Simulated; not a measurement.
```yaml
crystal:
  lattice:
    - [19.00000, 0.00000, 0.00000]
    - [0.00000, 19.00000, 0.00000]
    - [0.00000, 0.00000, 3.69814]
  atoms:
    - { symbol: Rh, position: [0.30305, 0.30305, 0.00000] }
    - { symbol: Rh, position: [0.29946, 0.40012, 0.50000] }
    - { symbol: Rh, position: [0.30100, 0.50000, 0.00000] }
    - { symbol: Rh, position: [0.29946, 0.59988, 0.50000] }
    - { symbol: Rh, position: [0.30305, 0.69695, 0.00000] }
    - { symbol: Rh, position: [0.40012, 0.29946, 0.50000] }
    - { symbol: Rh, position: [0.39851, 0.39851, 0.00000] }
    - { symbol: Rh, position: [0.39963, 0.50000, 0.50000] }
    - { symbol: Rh, position: [0.39851, 0.60149, 0.00000] }
    - { symbol: Rh, position: [0.40012, 0.70054, 0.50000] }
    - { symbol: Rh, position: [0.50000, 0.30100, 0.00000] }
    - { symbol: Rh, position: [0.50000, 0.39963, 0.50000] }
    - { symbol: Rh, position: [0.50000, 0.50000, 0.00000] }
    - { symbol: Rh, position: [0.50000, 0.60037, 0.50000] }
    - { symbol: Rh, position: [0.50000, 0.69900, 0.00000] }
    - { symbol: Rh, position: [0.59988, 0.29946, 0.50000] }
    - { symbol: Rh, position: [0.60149, 0.39851, 0.00000] }
    - { symbol: Rh, position: [0.60037, 0.50000, 0.50000] }
    - { symbol: Rh, position: [0.60149, 0.60149, 0.00000] }
    - { symbol: Rh, position: [0.59988, 0.70054, 0.50000] }
    - { symbol: Rh, position: [0.69695, 0.30305, 0.00000] }
    - { symbol: Rh, position: [0.70054, 0.40012, 0.50000] }
    - { symbol: Rh, position: [0.69900, 0.50000, 0.00000] }
    - { symbol: Rh, position: [0.70054, 0.59988, 0.50000] }
    - { symbol: Rh, position: [0.69695, 0.69695, 0.00000] }
```

Calculation: PBE (plane waves to 420 eV, PAW). Mesh 1×1×16. No spin polarisation, so a magnetic state wasn't tested. Isolated but for its images some 11 Å away. A model structure. It keeps the symmetry and period of its start, so it need not be a minimum against all distortions. Buckling under compression is shut out by symmetry and the short period.

### Question
Say what this body is, and give its properties.

### Answer
Bare Rh wire along [100], 25 atoms a period. An idealised model, cut from the bulk lattice.
| Property | Value |
|---|---|
| largest distance between nuclei across the axis | 10.58 Å |
| energy over the bulk Rh | +863 meV/atom |
| PBE gap | none (under 0.01 eV) |
| work function (PBE) | 4.59 eV |
| axial stiffness dF/dε | 181 nN |
